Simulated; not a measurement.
AlP (F-43m), PBEsol with spin-orbit coupling, rigid bands: Condition of this run: hydrostatic pressure 10 GPa (the target of the relaxation). band gap 1.23 eV, N_c = 1.56e19 cm⁻³ and N_v = 5.83e19 cm⁻³ at 300 K, conductivity masses of 0.313 mₑ (electrons) and 0.656 mₑ (holes). Take k_BT = 0.02585 eV.

Q: Find the intrinsic carrier density and the intrinsic Fermi level.

A: n_i = √(N_c N_v) exp(−E_g/2k_BT) = 3.02e19 × exp(−23.79) = 1.4e9 cm⁻³. The level lies (k_BT/2) ln(N_v/N_c) = 17 meV from mid-gap (positive towards the conduction band). Each 0.1 eV added to the gap lowers n_i by a factor of 6.9.

Q: What thermal injection velocity √(2k_BT/πm) limits a ballistic channel?

A: 9.62e6 cm/s for electrons and 6.64e6 cm/s for holes, a ratio of √(m_h/m_e) = 1.45, for dilute carriers.

Q: A film of it is 2 nm thick. Estimate the confinement energies in an infinite well.

A: ħ²π²/(2m t²) = 0.376 eV·nm²/(m/mₑ × t²) gives 300 meV for electrons and 143 meV for holes, so the gap would widen to about 1.67 eV. Finite barriers and nonparabolic bands lower this, and with several valleys or bands the heaviest mass along the normal sets the lowest level, not this average.

Rigid, parabolic bands with the computed gap; masses take one relaxation time for all states.
